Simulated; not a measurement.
**How the chemistry of the join moves the hole barrier: bcc Mo (1 1 0) on monoclinic HfO2 (0 1 0)**

Periodic stacks without vacuum, bcc Mo (1 1 0) on monoclinic HfO2 (0 1 0); both interfaces of a cell carry the change, in one in-plane cell and from one registry, and each cell is one relaxation from one start. Barriers are from the Fermi level to the substrate's bulk edges by the potential line-up, at PBE, whose gaps run too small. 3 further cells gave no line-up that passed the checks and are left out.

Plane-wave PAW runs of the program, PBE at 420 eV, without spin–orbit coupling or a Hubbard term. The relaxations are without spin polarisation. The cells are models built for this series, cut from the relaxed bulk crystals, not measured interface structures.

| interface | hole barrier (eV) | electron barrier (eV) | shift of the hole barrier (eV) | Pauling electronegativity of the guest |
|---|---|---|---|---|
| as cut | 2.35 | 1.69 | 0 | – |
| half a monolayer of H at both interfaces | 2.31 | 1.73 | -0.04 | 2.20 |
| one O vacancy in the substrate about 2 Å from each interface | 3.04 | 1.00 | +0.69 | – |
| one O vacancy in the substrate at each interface | 3.04 | 1.00 | +0.69 | – |

Shifts are against the cell as cut, whose hole barrier is 2.35 eV. Its oxide ends on O at both faces and is O-rich, with 11 O to 5 Hf. Taking one O from each side brings the oxide to the composition HfO2, so the vacancy rows set a stoichiometric oxide layer against an O-rich one, not a reduced layer against a stoichiometric one. The vacancy positions are those before relaxation. Both vacancy rows have the same composition and the same barriers to 0.01 eV, so they may have relaxed to the same interface: they are not two independent results, and don't show that the depth of a vacancy is without effect. The shifts of all three changed cells span -0.04 to +0.69 eV: 0 changes lower it by 0.1 eV or more, 2 raise it as much, and 1 leave it within 0.1 eV.
